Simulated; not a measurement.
Sensitivity of a calculation on CsSnI₃ (P1, 5 atoms in the cell) to its settings

```
CELL_PARAMETERS angstrom
      6.28623     0.00000     0.00000
      0.00000     6.28623     0.00000
      0.00000     0.00000     6.28623
ATOMIC_POSITIONS crystal
  Cs 0.52083 0.49280 0.49961
  Sn 0.98869 0.00152 0.00857
  I  0.48695 0.99431 0.01256
  I  0.98970 0.50523 0.98126
  I  0.01383 0.00614 0.49799
```

Base run A: HSE06, PAW files made with PBE, self-consistent single point.

Its settings: basis.ecutwfc = 420 eV; kpoints.mp_grid.grid = 2 2 2; hamiltonian.xc = hse06; hamiltonian.pseudopotentials = {kind: paw} (the program's default PAW files); scf.occupations.method = gaussian; scf.occupations.width = 0.05 eV.

The starting cell comes from a database of computed structures (which also holds hypothetical and non-ambient phases and stackings), without a prior relaxation at this level. Its atoms were displaced at random from the sites of space group no. 221. Spin-orbit coupling is off. The program's pressure includes its estimate of the finite-basis (Pulay) stress.

ΔF is the free energy per atom less that of run A. A dash stands where there is no value to compare (another energy zero or no entropy term, no result, no spin, no clean gap, or a mesh too coarse for one). Total energies depend on the potentials, the functional and any Hubbard or dispersion term, so they are compared only between runs that share all of them.

Run C samples the zone with one k-point, far too few for so small a cell. The 2 2 2 mesh of the other runs is coarse too, and no denser one is shown here, so their pressures, forces and gaps aren't converged values for the material.

Runs:
- B: hamiltonian.xc: hse06 → pbe0 [PBE0]
- C: kpoints.mp_grid.grid: 2 2 2 → 1 1 1
- D: scf.convergence.dr2_threshold: default (1e-07 eV) → 1e-06 eV
- E: scf.mixing.preconditioner: default (the program chose none) → kerker
- F: scf.self_checks: default → high
- G: scf.mixing.algorithm: default (the program chose MSR1) → anderson

```csv
run,ΔF (meV/atom),pressure (GPa),largest force (eV/Å),gap on the mesh (eV),k-points
A,0.00,0.91,0.207,1.022,8
B,–,0.89,0.212,1.700,8
C,-793.3,-1.53,0.462,5.273,1
D,0.00,0.91,0.207,1.022,8
E,0.00,0.91,0.207,1.022,8
F,0.00,0.91,0.207,1.022,8
G,0.00,0.91,0.207,1.022,8
```

Run F against A: The free energy stays essentially unchanged (within 1 meV/atom), the pressure stays at 0.91 GPa, the largest force stays at 0.207 eV/Å and the gap on the mesh stays at 1.022 eV.

Run B against A: The pressure moves little (0.91 to 0.89 GPa), the largest force moves little (0.207 to 0.212 eV/Å) and the gap on the mesh goes from 1.022 to 1.700 eV.

Left out of this page: 1 run of the series held back from this collection.

Keys are those of the program.
